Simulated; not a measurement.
# NaI: band gap against strain

NaI (rock salt, Fm-3m, 34.775 Å³/atom at rest) under an equal strain ε in the (001) plane with the normal axis shortened by ε/2 in every strained cell, an estimate of how a coherent film contracts. PBE in a plane-wave DFT program (PAW, default set), 420 eV, 9×9×9 Γ-centred mesh, Fermi-Dirac smearing 0.05 eV; ions are relaxed within the symmetry of each cell. Gaps are the smallest over the k-mesh and a band path, without spin-orbit coupling; in all rows the valence edge lies at Γ and the conduction edge at Γ.

Here s stands for strain and Eg for gap.

```
strain (%)  gap (eV)
----------  --------
0.00           3.578
0.50           3.556
1.00           3.534
1.50           3.514
3.00               ?
```

Fit Eg of the 4 rows that show it with a straight line. Means: s 0.75000, Eg 3.5455. About the means, the sum of products is -0.053500 and the sum of squares of s is 1.2500; the slope is their ratio. Least squares gives Eg = 3.5776 - 0.04280·s. Residuals (row less fit): 0.0004, -0.0002, -0.0008, 0.0006; standard error 0.0008 (degrees of freedom: 2). Over these rows the gap moves by -4.3 ± 0.07 eV per unit strain.

**Question.** What does the fit predict for Eg at s = 3.00, and how far is the calculated value from it?

**Answer.** Eg = 3.5776 - 0.04280 × 3.0 = 3.4492 eV. The calculation gives 3.455 eV, 0.0058 eV above the prediction (4.7 % of the range of Eg with this row included). The row lies outside the fitted rows, so this is an extrapolation. From the scatter of the fitted rows alone, a prediction at this place has a standard error of 0.0018 eV, so the miss is 3.2 times that.

One order more, fitted to all 7 runs of the series, follows each within 0.001, so the miss is the next term of a smooth law. Spin-orbit coupling is left out, which can shift this property for NaI. Rows are the converged runs of the series near zero and its far end; series whose fitted rows scatter by over a few per cent of the range, as at a crossing or softening among them, aren't shown in this form. Most that stay on the fit to the last digits aren't either.
